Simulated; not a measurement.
Consider the energy change on adding K to slab B from K (bcc). Reaction: cell B + K (bcc) → cell A. The sign is products less reactants.

Cell A: a slab of Ag (fcc, Fm-3m) cut along (110), 31 atoms, rectangular cell of 8.30 × 5.87 Å (48.7 Å²), symmetry Pmm2 within 0.02 Å, 11.0 Å thick under 16 Å of vacuum, in-plane vectors held at the crystal's; planes from bottom to top: Ag4 × 7 | Ag2 | K, its two faces unlike (dipole correction applied); 2 Ag missing from the crystal's sites; added, foreign or displaced atoms, above the top plane: K bound to 2 Ag at 3.22 Å; against B it holds K more, on a cell with four atoms a plane; spin state with PBE: run without spin, k-point mesh 5×6×1.
```xyz
31
Lattice="8.2957 0.0000 0.0000 0.0000 5.8660 0.0000 0.0000 0.0000 27.1781" Properties=species:S:1:pos:R:3 pbc="T T T"
Ag     2.0778     1.4665     8.0970
Ag     6.2179     1.4665     8.0970
Ag     2.0731     4.3995     8.0910
Ag     6.2226     4.3995     8.0910
Ag     0.0000     0.0014     9.4309
Ag     4.1479     0.0000     9.4304
Ag     0.0000     2.9316     9.4309
Ag     4.1479     2.9330     9.4304
Ag     2.0710     1.4665    10.9638
Ag     6.2247     1.4665    10.9638
Ag     2.0694     4.3995    10.9510
Ag     6.2263     4.3995    10.9510
Ag     0.0000     0.0047    12.3916
Ag     4.1479     0.0006    12.3913
Ag     0.0000     2.9283    12.3916
Ag     4.1479     2.9324    12.3913
Ag     2.1227     1.4665    13.8882
Ag     6.1731     1.4665    13.8882
Ag     2.1043     4.3995    13.8448
Ag     6.1914     4.3995    13.8448
Ag     0.0000     0.0288    15.2493
Ag     4.1479    -0.0099    15.4486
Ag     0.0000     2.9042    15.2493
Ag     4.1479     2.9429    15.4486
Ag     2.1088     1.4665    16.8516
Ag     6.1869     1.4665    16.8516
Ag     1.9855     4.3995    16.7088
Ag     6.3102     4.3995    16.7088
Ag     0.0000     0.0050    18.1604
Ag     0.0000     2.9280    18.1604
K      4.1479     4.3995    19.0968
```

Cell B: a slab of Ag (fcc, Fm-3m) cut along (110), 30 atoms, rectangular cell of 8.30 × 5.87 Å (48.7 Å²), symmetry Pmm2 within 0.02 Å, 10.0 Å thick under 16 Å of vacuum, in-plane vectors held at the crystal's; planes from bottom to top: Ag4 × 7 | Ag2; 2 Ag missing from the crystal's sites; spin state with PBE: run without spin, k-point mesh 5×6×1.
```xyz
30
Lattice="8.2957 0.0000 0.0000 0.0000 5.8660 0.0000 0.0000 0.0000 26.2654" Properties=species:S:1:pos:R:3 pbc="T T T"
Ag     2.0732     1.4665     8.0991
Ag     6.2225     1.4665     8.0991
Ag     2.0732     4.3995     8.0991
Ag     6.2225     4.3995     8.0991
Ag     0.0000     0.0000     9.4469
Ag     4.1479     0.0000     9.4346
Ag     0.0000     2.9330     9.4469
Ag     4.1479     2.9330     9.4346
Ag     2.0680     1.4665    10.9601
Ag     6.2277     1.4665    10.9601
Ag     2.0680     4.3995    10.9601
Ag     6.2277     4.3995    10.9601
Ag     0.0000     0.0000    12.4068
Ag     4.1479     0.0000    12.3890
Ag     0.0000     2.9330    12.4068
Ag     4.1479     2.9330    12.3890
Ag     2.0988     1.4665    13.8654
Ag     6.1969     1.4665    13.8654
Ag     2.0988     4.3995    13.8654
Ag     6.1969     4.3995    13.8654
Ag     0.0000     0.0000    15.2790
Ag     4.1479     0.0000    15.3856
Ag     0.0000     2.9330    15.2790
Ag     4.1479     2.9330    15.3856
Ag     2.1044     1.4665    16.7819
Ag     6.1913     1.4665    16.7819
Ag     2.1044     4.3995    16.7819
Ag     6.1913     4.3995    16.7819
Ag     0.0000     0.0000    18.1028
Ag     0.0000     2.9330    18.1028
```

Reference: K (bcc, Im-3m), 1 atom in the cell, k-point mesh 16×16×16 on the run's own vectors. Conventional cell: a = 5.2793 Å, b = 5.2793 Å, c = 5.2793 Å, α = 90.00°, β = 90.00°, γ = 90.00°.

All numbers come from an electronic-structure code, plane waves with PAW, the program's default PAW set, cutoff 420 eV, 500 eV for r2SCAN. The structures are at rest with PBE, within the held lattices; other levels are single points on them. Neutral cells; Fermi-Dirac smearing of at most 0.10 eV in the solids, energies taken to zero width. The lattices are those relaxed with PBE, so at other levels the solids can be strained, which adds to the spread. Larger cells are relaxed from a start prepared with the learned potential CHGNet, on a coarser mesh till forces fall under 0.03 eV/Å, which some starts already meet. A dispersion term (D3(BJ), or D4 for r2SCAN) was computed beside these levels and is taken off wherever the name lacks it. The PAW files were made for PBE and serve at the other functionals too. Space groups of crystals are read within 0.01 Å. Static lattices, no vibrational contributions. The structures are the rest points that the relaxations reached, not proven lowest. Values are for these cell sizes. Cell A has symmetry Pmm2 within 0.02 Å and got no random move, so less symmetric positions, which may lie lower, weren't tried. Cell B has symmetry Pmm2 within 0.02 Å and got no random move, so less symmetric positions, which may lie lower, weren't tried.

Task: Give the value at the level PBE.

Result: -1.08 eV, for cell B + K (bcc) → cell A.

Task: What do the other levels give, and how wide is the spread?

Result: 
```
Functional  value (eV)  less PBE
----------  ----------  --------
r2SCAN           -1.24     -0.16
```

The levels shown span 0.16 eV, from r2SCAN (-1.24) to PBE (-1.08).
